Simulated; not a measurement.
## Zr under a change: tensor shear ε_xz = +0.29 %

Base system: Zr in the hcp (Mg type) structure (space group P6_3/mmc, No. 194; a = 3.230 Å, c = 5.179 Å; relaxed with 0.1 eV smearing). Axes: x lies along a and z along c of the hexagonal cell.

Modification: a pure shear with ε_xz = ε_zx = 0.0029; the atoms relax in the strained cell.

Computed with plane-wave PAW DFT at the PBE level (unnamed code 420 eV), spin-orbit coupling left out. k-mesh 21×21×11 (Γ-centred); smearing 0.1 eV (Fermi–Dirac).

```csv
quantity,base,changed,shift
volume per atom,23.40 Å³,23.40 Å³,0.00 Å³
space group,P6_3/mmc (No. 194),C2/c (No. 15),–
shortest interatomic distance,3.191 Å,3.184 Å,-0.0076 Å
energy relative to the base (free energy F),0 meV/atom,+0.1 meV/atom,+0.1 meV/atom
"pressure (mean of the normal stresses, compression positive)",0.0 GPa,0.0 GPa,0.0 GPa
band gap,zero,zero,–
"stress (xx, yy, zz, yz, xz, xy; compression positive)",–,"(0.0, 0.0, 0.0, 0.0, -0.1, 0.0) GPa",–
```

Stability against distortions was not tested. All final runs are without spin polarisation.
